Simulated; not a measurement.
Start from GaAs in the zinc blende structure (space group F-43m, No. 216; a = 5.659 Å).

Structures relaxed with plane-wave PAW DFT at the PBEsol level (unnamed code 420 eV), no SOC, earlier PAW set.

Base:

Simulated powder pattern, Cu Kα1, λ = 1.54056 Å (kinematic, ideal powder, no thermal factors, no anomalous dispersion; the 10 strongest lines at most, above 2 %, up to 2θ = 90°):

| 2θ (°) | I/Imax (%) | hkl |
|---|---|---|
| 27.27 | 100 | (111) |
| 45.28 | 74 | (220) |
| 53.67 | 45 | (311) |
| 65.97 | 12 | (400) |
| 72.78 | 17 | (331) |
| 83.64 | 24 | (422) |

One thing is altered: a fraction x = 0.25 of the Ga sites is given to In, ordered in a cell of 8 atoms (starting symmetry P-43m) and fully relaxed.

Starting cell:

```
InGa3As4
1.0
   -5.77252     0.00000     0.00000
    0.00000    -5.77252     0.00000
    0.00000     0.00000     5.77252
As In Ga
4 1 3
Cartesian
 -1.44313  -1.44313   4.32939
 -4.32939  -1.44313   1.44313
 -1.44313  -4.32939   1.44313
 -4.32939  -4.32939   4.32939
  0.00000   0.00000   0.00000
 -2.88626  -5.77252   2.88626
 -5.77252  -2.88626   2.88626
 -2.88626  -2.88626   0.00000
```

Problem. Predict the new powder pattern.

Solution. 
Simulated powder pattern, Cu Kα1, λ = 1.54056 Å (kinematic, ideal powder, no thermal factors, no anomalous dispersion; the 10 strongest lines at most, above 2 %, up to 2θ = 90°):

| 2θ (°) | d (Å) | I/Imax (%) | hkl |
|---|---|---|---|
| 21.77 | 4.079 | 2.4 | (110) |
| 26.74 | 3.331 | 100 | (111) |
| 34.74 | 2.580 | 2.8 | (210) |
| 44.37 | 2.040 | 74 | (220) |
| 52.57 | 1.739 | 45 | (311) |
| 64.56 | 1.442 | 12 | (400) |
| 71.18 | 1.324 | 17 | (331) |
| 81.70 | 1.178 | 23 | (422) |
| 87.86 | 1.110 | 13 | (333) |

The indices refer to each structure's own conventional cell; one index is shown for lines that coincide. The space group is now P-43m (No. 215).

These are small ordered cells, not random alloys; other orderings at the same x differ. Stability against distortions was not tested.
